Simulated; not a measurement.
The reference is TiAu$_{4}$ (space group I4/m, No. 87; a = 6.4592 Å, c = 3.9600 Å; a cell from a computed database, its experimental status unchecked).

Levels (PAW): PBEsol (420 eV, spin-orbit coupling left out); PBEsol+SOC (420 eV, spin-orbit coupling included).

The geometry is relaxed with PBEsol.

| Quantity | Result |
|---|---|
| PBEsol pressure | 0.0 GPa |

With PBEsol+SOC at the same geometry, the pressure goes from zero to -1.3 GPa.

Single points use the geometry relaxed with PBEsol. The spin-orbit shifts are approximate. Whether these cells are dynamically stable was not tested. Neither run is spin-polarised, so a magnetic state is not ruled out.
